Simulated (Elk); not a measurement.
Several settings converged on As (R-3m, 2 atoms in the cell)

```
CELL_PARAMETERS angstrom
      3.69877    -1.88940     0.00000
      3.69877     1.88940     0.00000
      2.73362     0.00000     3.12698
ATOMIC_POSITIONS crystal
  As 0.23172 0.23172 0.23172
  As 0.77300 0.77300 0.77300
```

Base method: PBE, all-electron FP-LAPW, Elk's shipped species files, APW+lo basis with extra local orbitals (Elk).

Base settings: xctype = 20; rgkmax = 7.5; stype = 3; swidth = 0.00367493 Ha; ngridk = 4 4 4; gmaxvr = 14 1/bohr; nxlo = 2; lorbcnd = true; rmtscf = 0.94; lmaxi = 3.

**The density cutoff**

The mesh stays at the base's, so the ladder's end is converged at best in this setting alone.

Only quantities that move along the ladder and can be compared are tabulated.

```csv
gmaxvr,free energy less the last step's (meV/atom)
6.6 1/bohr,-2.27
7.4 1/bohr,-0.39
8.1 1/bohr,0.84
9.4 1/bohr,0.79
10.5 1/bohr,0.47
11.5 1/bohr,0.45
13.3 1/bohr,-0.01
14 1/bohr,0.00
```

Coarsest gmaxvr that holds the free energy within 2 meV/atom of the last step, with all finer ones: 7.4 1/bohr; the step before is off by 2.3 meV/atom.

**The setting lmaxapw**

The mesh stays at the base's, so the ladder's end is converged at best in this setting alone.

Only quantities that move along the ladder and can be compared are tabulated.

| lmaxapw | free energy less the last step's (meV/atom) |
|---|---|
| 6 | -5.76 |
| 7 | -2.03 |
| 9 | -0.11 |
| 10 | -0.01 |
| 12 | 0.00 |
| 14 | 0.00 |

Coarsest lmaxapw that holds the free energy within 1 meV/atom of the last step, with all finer ones: 9; the step before is off by 2.0 meV/atom.

On the base run: the starting cell has typed, rounded lattice constants, without a prior relaxation at this level. Its lattice was rescaled by up to half a per cent. One atom was moved a little off its site on purpose. Values depend on the basis (sphere radii, cutoffs, local orbitals), which need not be converged. Without a gap this mesh is coarse (it stands for a supercell whose shortest vector is 15 Å).

Left out of this page: 2 runs of the series outside the window shown, repeating another row's setting, or not comparable.
